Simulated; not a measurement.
# What tensor shear ε_xz = +1.33 % does to MoS2

The parent structure is MoS$_{2}$ (space group P6_3/mmc, No. 194; a = 3.149 Å, c = 12.089 Å; layered, stacked along the Cartesian z axis). Axes: x lies along a and z along c of the hexagonal cell.

It is then changed as follows: a pure shear with ε_xz = ε_zx = 0.0133, atoms relaxed at fixed cell.

Computed with plane-wave PAW DFT at the PBE-D3(BJ) level (unnamed code 420 eV), no spin-orbit coupling. Γ-centred 12×12×3 mesh, Fermi–Dirac width 0.05 eV.

```csv
quantity,base,changed,shift
volume per atom,17.31 Å³,17.30 Å³,-0.003 Å³
shortest interatomic distance,2.400 Å,2.398 Å,-0.002 Å
energy relative to the base (free energy F),0 meV/atom,+0.8 meV/atom,+0.8 meV/atom
"pressure (mean of the normal stresses, compression positive)",0.0 kbar,0.4 kbar,+0.48 kbar
band gap,0.77 eV,0.78 eV,+0.01 eV
gap character,–,"indirect, Γ → k = (0.167, 0.167, 0) in the run's primitive reciprocal basis",–
smallest direct gap,1.70 eV,1.70 eV,0.00 eV
"valence-band top at Γ (three highest levels, from the VBM)","0.00, -1.11, -1.29 eV","0.00, -1.11, -1.29 eV",–
"stress (xx, yy, zz, yz, xz, xy; compression positive)",–,"(0.00, 0.04, 0.09, 0.00, -0.52, 0.00) GPa",–
```

Final structure:

```
CELL_PARAMETERS angstrom
      3.14934     0.00000     0.04189
     -1.57467     2.72741    -0.02094
      0.16079     0.00000    12.08946
ATOMIC_POSITIONS crystal
  Mo 0.66887 0.33775 0.75000
  Mo 0.33113 0.66225 0.25000
  S  0.65194 0.32887 0.37953
  S  0.32307 0.67113 0.87953
  S  0.34806 0.67113 0.62047
  S  0.67693 0.32887 0.12047
```

The cells carry an imposed strain or load. Stability against distortions was not tested. Labels are those of the standard path for the cell's own space group.
